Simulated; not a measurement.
**C_Ga+C_N+C_N (wurtzite GaN host)**

Method: PBE, PAW (plane waves to 420 eV). A supercell of 128 sites (4×4×2 repeats of a cell of 4 atoms) was used; the energies come from a 2×2×2 Γ-centred sampling of its zone. Site at the start: a built cluster, 3.2 Å across. Finite-size correction: monopole term and site-potential alignment. Dielectric constants: PBE linear response of the host. Host gap at this level: 1.71 eV. Finite-size and sampling errors can reach tenths of an eV here. PBE underestimates the host's gap, which shifts levels and can delocalise carriers. Spin–orbit coupling is left out. Each state is the lowest found from its start.

The name describes the start; the neighbours show where the atoms ended.

Charges with a result: +1, 0, −1. Others weren't obtained, and one of them could lie lower, also by skipping a charge.

| charge | moment (μB) | point group | largest move off a lattice site (Å) | neighbours of the last C atom of the defect at the end (Å) | image correction with alignment (eV) |
|---|---|---|---|---|---|
| +1 | not spin-polarised | Cs | 0.76 | C 1.53, C 1.71, Ga 2.07, Ga 2.08, N 2.64, N 2.64, Ga 2.76 | 0.04 |
| 0 | 1.0 | Cs | 0.41 | C 1.57, Ga 2.05, Ga 2.07, Ga 2.13, C 2.51, N 2.63, N 2.64 | 0.00 |
| −1 | not spin-polarised | Cs | 0.37 | C 1.58, Ga 2.02, Ga 2.03, Ga 2.04, C 2.63, N 2.65, N 2.65 | 0.24 |

Point groups are those of the whole cell at tolerances of 0.03 and 0.1 Å ("near" where only the looser one holds); none is given for unsettled states.

Transition levels above the valence-band maximum: ε(+1/0) = 0.54 eV; ε(0/−1) = 0.53 eV. On the lower envelope of the bound states, inside the gap: (+1/−1) at 0.54 eV, as computed. The two levels above lie much closer together than the errors of this method, so whether the neutral charge is really skipped stays open.

Flagged in the runs: a host whose relaxation on this sampling wasn't shown to rest.

All states together cost about 6 core-hours (a rough figure).
